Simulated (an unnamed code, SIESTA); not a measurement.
A SIESTA input for a self-consistent single point of PbS2 (P1, 6 atoms in the cell) (DFT, LDA PW92, numerical atomic orbitals DZP, PseudoDojo LDA standard norm-conserving potentials (rewritten from UPF to PSML)):

```
# files in the folder: Pb.psml S.psml (PseudoDojo LDA standard)
SystemName  PbS2
SystemLabel pbs2

NumberOfAtoms                6
NumberOfSpecies              2
%block ChemicalSpeciesLabel
  1 82 Pb
  2 16 S
%endblock ChemicalSpeciesLabel
LatticeConstant              1.0 Ang
%block LatticeVectors
    -3.068815000    3.068815000    3.769047000
     3.068815000   -3.068815000    3.769047000
     3.068815000    3.068815000   -3.769047000
%endblock LatticeVectors
AtomicCoordinatesFormat      ScaledCartesian
%block AtomicCoordinatesAndAtomicSpecies
     0.047364091    0.032486476    5.648979801  1
    -0.002890824   -0.044227762    1.873058059  1
     3.808697090    0.719818178    0.036073549  2
    -0.764975790    2.307804119    3.771579800  2
     2.377395636    0.754790393    3.824402993  2
     0.672039797    2.366952459   -0.077898663  2
%endblock AtomicCoordinatesAndAtomicSpecies

XC.functional                LDA
XC.authors                   PW92
PAO.BasisSize                DZP
PAO.EnergyShift              0.01 Ry
MeshCutoff                   400 Ry
%block kgrid.MonkhorstPack
    6   0   0  0.0
    0   6   0  0.0
    0   0   6  0.0
%endblock kgrid.MonkhorstPack
OccupationFunction           FD
ElectronicTemperature        580.23 K

MaxSCFIterations             150
SCF.Mixer.Method             Broyden
SCF.Mixer.Weight             0.1
SCF.Mixer.History            6
SCF.DM.Tolerance             1.0E-05
Diag.ParallelOverK           true
WriteForces                  true
```

### Question
Write the same calculation as an input for the unnamed code.

### Answer
One input that does it (others would too):

Unnamed-code input:
```yaml
crystal:
  lattice:
    - [-3.068815, 3.068815, 3.769047]
    - [3.068815, -3.068815, 3.769047]
    - [3.068815, 3.068815, -3.769047]
  atoms:
    - { symbol: Pb, position: [0.754684, 0.757108, 0.013010] }
    - { symbol: Pb, position: [0.241273, 0.248008, -0.007677] }
    - { symbol: S, position: [0.122065, 0.625334, 0.737828] }
    - { symbol: S, position: [0.876345, 0.375699, 0.251372] }
    - { symbol: S, position: [0.630321, 0.894691, 0.510325] }
    - { symbol: S, position: [0.375312, 0.099161, 0.495141] }
kpoints:
  mp_grid:
    grid: [6, 6, 6]
hamiltonian:
  xc: lda
  pseudopotentials:
    paw: { folder: ./paw }
    kind: paw
scf:
  occupations:
    method: fermi_dirac
    width: 0.05
output:
  forces: true
  eigenvalues: true
  stress: true
```

Basis, cutoffs, solver keys and any potentials are the target program's own. This input uses DFT, LDA (PW92), plane waves, PAW files made with PBE. LDA parametrisations can differ slightly between programs.

The starting cell comes from a database of computed structures (which also holds hypothetical and non-ambient phases and stackings), without a prior relaxation at this level. Its lattice was rescaled by a random factor within 2.5 % of one. For this run, on top of that: atoms moved at random.
